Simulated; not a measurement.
Functionals compared on the (110) surface of NiAl in its 1x1 cell (cut with top plane Al + Ni, bottom plane Al + Ni), outermost plane spacing 2.05 Å in the ideal cut, in the program (plane waves, PAW). The structure was relaxed with PBE; the other rows are single points on it, each with its references at the same level. Cutoff 420 eV (500 eV for r2SCAN).

Slab: 12 atoms, Al6Ni6, 10.2 Å thick at the start (thin: gaps and levels are the slab's own); k 13x9x1, smearing 0.1 eV, dipole-corrected; all atoms relaxed; symmetry of the start imposed; no spin (magnetic order not tried), no spin-orbit, no U. These notes are the PBE run's.

```
functional  surface energy (J/m²)  work function of the top face (eV)           rough cost of the single point
----------  ---------------------  ----------------------------------  ---------------------------------------
PBE                          1.57                                4.76                                        –
LDA                          1.95                                4.98             very roughly 90 core-seconds
PBEsol                       1.84                                4.84          around 100 core-seconds (rough)
RPBE                            …                                   …           around 90 core-seconds (rough)
r2SCAN                       1.81                                4.85  about 2.6 core-minutes (a rough figure)
```

Question: What belongs in the gaps?

Answer: 
- RPBE, surface energy (J/m²): 1.41
- RPBE, work function of the top face (eV): 4.65

The program is a quantum-chemistry and plane-wave code.
